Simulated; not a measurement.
Input and output of a self-consistent single point for CoO (R3m, 4 atoms in the cell) (unnamed code).

Method: PBE (plane waves, PAW; the unnamed code).

```
CoO
1.0
    4.23870     2.11935     2.11935
    2.11935     4.23870     2.11935
    2.11935     2.11935     4.23870
Co O
2 2
Cartesian
  0.02887   0.02887   0.02887
  4.23870   4.23870   4.23870
  2.11935   2.11935   2.11935
  6.35805   6.35805   6.35805
```
Moments meant for the start (each program seeds them in its own way; μB, in the order of the atoms Co Co O O): 3.0 -3.0 0.0 0.0.

Reference input (self-consistent single point, DFT, PBE, plane waves, default PAW files): basis.ecutwfc = 420 eV; kpoints.mp_grid.grid = 8 8 8; hamiltonian.xc = pbe; hamiltonian.pseudopotentials = {kind: paw} (the program's default PAW files); magnetization.spin_polarized = true; scf.occupations.method = fermi_dirac; scf.occupations.width = 0.05 eV. This run's input differs from it in these lines:

Unnamed-code input:
```diff
@@ -12,3 +12,3 @@
 basis:
-  ecutwfc: 420.0
+  ecutwfc: 295.0
 kpoints:
```

The program printed (abridged):

```
SCF iter   1: F=—  HF=-11380.769360 eV  |F-HF|=—  |Δ(HF+E_count)|=         —  Δρ=1.11e-1 (↑1.11e-1 ↓1.10e-1)  dr2=1.09e1  dr2_m=9.04e-1  M=0.002 μB ∫|m|=4.559 μB  β_m=0.30  ethr=3.10e-3  ⟨swp⟩=4.6  Hψ=14418  notcnv=0  defer=45
Mixer restart at iter 1: flushing history
all-band conjugate gradients solve this SCF's bands
preconditioner: auto → Kerker (q_TF=auto, 2.816 Å⁻¹)
   [... lines left out ...]
SCF iter  22: F=—  HF=-11382.026703 eV  |F-HF|=—  |Δ(HF+E_count)|=   1.19e-8  Δρ=5.77e-6 (↑2.77e-6 ↓5.77e-6)  dr2=1.47e-8  dr2_m=2.05e-9  M=0.007 μB ∫|m|=5.107 μB  β_m=0.96  ethr=7.43e-11  ⟨swp⟩=2.0  Hψ=6747  notcnv=0  defer=365
SCF iter  23: F=-11382.026703 eV  HF=-11382.026703 eV  |F-HF|=3.29e-8  |Δ(HF+E_count)|=   4.55e-9  Δρ=6.79e-6 (↑6.79e-6 ↓6.67e-6)  dr2=3.78e-8  dr2_m=7.40e-9  M=0.007 μB ∫|m|=5.107 μB  ethr=3.20e-11  ⟨swp⟩=6.4  Hψ=16107  notcnv=0
SCF 1 converged in 23 iterations: F = -11382.026703 eV  dr2 = 3.78e-8
Magnetization: 0.0068 μB (23.0034 up, 22.9966 down)
Absolute magnetization: 5.1079 μB (∫|ρ↑−ρ↓|, with the PAW one-centre terms)
Spin contamination: 2.4917 ħ² per cell (⟨S²⟩ above its minimum at these occupations)
Per-site moments (μB) at R_I (Å): [(2.3619161425158337, 0.8624892343585241), (-2.366746021772937, 0.874231875), (-0.010556328101725052, 0.874231875), (0.01171546277973921, 0.8624892343585241)]
Free energy (F): -11382.026703 eV
Internal energy: -11381.973301 eV  (E = F + TS)
E sigma→0 (E₀):  -11382.000002 eV
Entropy (-TS):   -0.053402 eV (-13.350 meV/atom)
Fermi energy:    14.004976 eV
--- Forces (eV/Å), atoms counted from 1 ---
  atom   1  Co    -0.27716534    -0.27716534    -0.27716534
  atom   2  Co     0.16741753     0.16741753     0.16741753
  atom   3  O      0.06009220     0.06009220     0.06009220
  atom   4  O      0.04966094     0.04966094     0.04966094
--- Stress (GPa, compression-positive) ---
        0.245102       2.680070       2.680070
        2.680070       0.245102       2.680070
        2.680070       2.680070       0.245102
  P = ⅓ Tr σ = 0.2451 GPa (2.451 kbar)
  The stress holds the Pulay correction. Without it, at fixed plane waves, as pw.x and ABINIT print it: P = -75.7687 GPa
```

The run converged in 23 iterations. Against the reference run the free energy rises by 619 meV/atom, the pressure goes from -1.14 to 0.25 GPa and the largest force goes from 0.544 to 0.480 eV/Å.

The starting cell has typed, rounded lattice constants, without a prior relaxation at this level. Its lattice was rescaled by up to half a per cent. One atom was moved a little off its site on purpose. The magnetic order is the one reached from the typed start; others were not searched systematically. The unnamed code's pressure includes its estimate of the finite-basis (Pulay) stress. Without the estimate this run gives -75.77 GPa. The cutoff lies below the one recommended for these files.
